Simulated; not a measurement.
Base system: Sn in the diamond structure (space group Fd-3m, No. 227; a = 6.540 Å).

The other end (x = 1) is Ge in the diamond structure (space group Fd-3m, No. 227): 22.86 Å³/atom, gap zero.

The values are results of PBEsol (plane waves to 420 eV, PAW, no SOC), not measurements.

Before the change:

| Quantity | Value |
|---|---|
| Shortest interatomic distance | 2.832 Å |

The change: a fraction x = 0.5 of the Sn sites is given to Ge, ordered in a cell of 8 atoms (starting symmetry R-3m) and fully relaxed.

Tabulated Pauling electronegativity and covalent radius: Sn 1.96, 1.39 Å; Ge 2.01, 1.20 Å.

Starting cell:

```
CELL_PARAMETERS angstrom
     -3.06927     3.06927     0.00000
     -3.06927     0.00000     3.06927
      6.13854     9.20781     9.20781
ATOMIC_POSITIONS crystal
  Sn 0.93750 0.93750 0.18750
  Sn 0.18750 0.18750 0.43750
  Ge 0.43750 0.43750 0.68750
  Ge 0.68750 0.68750 0.93750
  Sn 0.00000 0.00000 0.00000
  Ge 0.25000 0.25000 0.25000
  Ge 0.50000 0.50000 0.50000
  Sn 0.75000 0.75000 0.75000
```

**Question.** How does this affect the mixing energy, deviation of the volume from the linear and shortest interatomic distance?

**Answer.** The mixing energy amounts to +0.03 eV/atom (to 0.01 eV only: unlike meshes or grids); the deviation of the volume from the linear (Vegard-type) interpolation comes out as -1.0 %; the shortest interatomic distance drops by 0.371 Å to 2.461 Å.

These are small ordered cells, not random alloys; other orderings at the same x differ. Stability against distortions was not tested. All final runs are without spin polarisation. A zero or small gap of SnGe and Ge can be the functional's error rather than a property of the material.

The program is a quantum-chemistry and plane-wave code.
